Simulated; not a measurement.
## Si (P6₃/mmc, No. 194, 4 atoms in the cell; start mp-165; another form than the element's usual one)

Method: PBEsol (PAW).

Run with plane-wave cutoff 520 eV, 12×12×6 k mesh (along the axes of the cell as run), Fermi–Dirac smearing 0.01 eV, scalar-relativistic PAW data made under PBE.

Cell (relaxed at this level):

```
CELL_PARAMETERS angstrom
      3.82483     0.00000     0.00000
     -1.91242     3.31240     0.00000
      0.00000     0.00000     6.32420
ATOMIC_POSITIONS crystal
  Si 0.33333 0.66667 0.06300
  Si 0.66667 0.33333 0.93700
  Si 0.66667 0.33333 0.56300
  Si 0.33333 0.66667 0.43700
```

```yaml
band_gap: 0.30 eV (on the SCF k mesh)
bulk modulus B0: 93.9 GPa
```

Note: the relaxation could not lower the start's symmetry, so the cell can be a saddle point above a distorted one; the bulk modulus is −V dP/dV from two relaxed cells at ±2 % in volume.

The computed numbers hold no vibrational or temperature effects.

A start named mp-… is a Materials Project structure, which need not be a measured phase.
